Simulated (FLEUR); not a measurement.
Input and output of a self-consistent single point for CdSiP₂ (I-42d, 8 atoms in the cell) (FLEUR).

Level of theory: LDA (Perdew-Zunger), all-electron FLAPW (FLEUR), scalar-relativistic valence run with FLEUR.

```xyz
8
Lattice="-2.7525 2.7525 5.4243 2.7525 -2.7525 5.4243 2.7525 2.7525 -5.4243" Properties=species:S:1:pos:R:3 pbc="T T T"
Cd     0.0000     2.7525     2.7122
Cd     0.0000     0.0000     0.0000
Si     2.7525     0.0000     2.7122
Si     0.0000     0.0000     5.4243
P      1.3762     1.4170    -1.3561
P      1.3762     1.3355     4.0682
P      4.0880     1.3762     1.3561
P     -1.3355     1.3762     6.7804
```

Reference input (self-consistent single point, DFT, PBE, all-electron FLAPW (FLEUR), scalar-relativistic valence): Kmax = 3.9 1/bohr; GmaxXC = 15.6 1/bohr; xcFunctional = pbe; jspins = 1; l_soc = F; mode = gauss; fermiSmearingEnergy = 0.00499791 Htr; mesh (inpgen div1-3) = 5 5 5; inpgen gamma flag = false; Gmax = 15.6 1/bohr; numbands = 0; maxIterBroyd = 15. This run's input differs from it in these lines:

```diff
@@ -20,2 +20,3 @@
 &comp jspins=1 /
+&exco xctyp='pz' /
 &kpt div1=5 div2=5 div3=5 /
@@ -32,3 +33,3 @@
       <coreElectrons ctail="T" frcor="F" kcrel="0" coretail_lmax="0"/>
-      <xcFunctional name="pbe" relativisticCorrections="F"/>
+      <xcFunctional name="pz" relativisticCorrections="F"/>
       <magnetism jspins="1"/>
```

Log, with long lists cut:

```
 Iteration:     1   Distance:       8.44478050 me/bohr^3
 Iteration:     2   Distance:       7.67870559 me/bohr^3
 Iteration:     3   Distance:       4.40837499 me/bohr^3
 Iteration:     4   Distance:       1.95064679 me/bohr^3
 Iteration:     5   Distance:       1.17117721 me/bohr^3
   [... 9 lines left out ...]
 Iteration:    15   Distance:       0.00003582 me/bohr^3
 Iteration:    16   Distance:       0.00003166 me/bohr^3
 Iteration:    17   Distance:       0.00001810 me/bohr^3
 Iteration:    18   Distance:       0.00000431 me/bohr^3
 Reset of history
 Run finished successfully
 Stop message:
   Structural relaxation: new displacements generated

[file out, last iteration]
             iter=     19
[...]
          total density-effective poten   -2.1445945187E+04
          total charge density-energy d   -4.2739984507E+02
 Updated energy parameters for spin:           1
[...]
 fermi energy and band-weighting factors:
    0.563248

[...]
FERMIE:
          first approx. to ef    (T=0)  :   0.236379 htr   (energy of the highest occ. eigenvalue)
          number of occ. states  (T=0)  :        576
          first approx. to seigv (T=0)  : -25.554310 htr
          sum of weights of occ. states :  32.000000
          sum of semicore charge        :   0.000000 e
          fermi energy=   0.24846 har   work function=  -6.76087 ev
          number of valence electrons=  63.99999
   [... lines left out ...]
          total moment                 =     0.00000
 Direct bandgap for spin            1 :    4.1519947907808774E-002  Htr
 ---->    free energy=                    -13124.1343792014 htr
   [... lines left out ...]
 TOTAL FORCE FOR ATOM TYPE=  1  X=  5.201   Y=  0.000   Z= -5.125
                       FX_TOT= 0.000000 FY_TOT= 0.000000 FZ_TOT= 0.000000
 TOTAL FORCE FOR ATOM TYPE=  2  X=  0.000   Y=  5.201   Z= -5.125
                       FX_TOT= 0.000000 FY_TOT= 0.000000 FZ_TOT= 0.000000
 TOTAL FORCE FOR ATOM TYPE=  3  X= -2.601   Y= -2.524   Z=  7.688
                       FX_TOT= 0.000000 FY_TOT= 0.042237 FZ_TOT= 0.000000
```

The run converged in 18 iterations. FLEUR gives forces in its relaxation mode, with a further iteration, so its stop message speaks of a relaxation. Against the reference run the largest force goes from 2.484 to 2.172 eV/Å and the gap on the mesh goes from 1.214 to 1.105 eV.

The starting cell was generated: these elements placed on a structure prototype, without a prior relaxation; it need not be a known phase or ordering of this composition. Its lattice was rescaled by a random factor within 2.5 % of one. Values depend on the basis (sphere radii, cutoffs, local orbitals), which need not be converged. Forces in this geometry exceed 1 eV/Å.

Cost on one core of a shared machine: roughly 5 min.
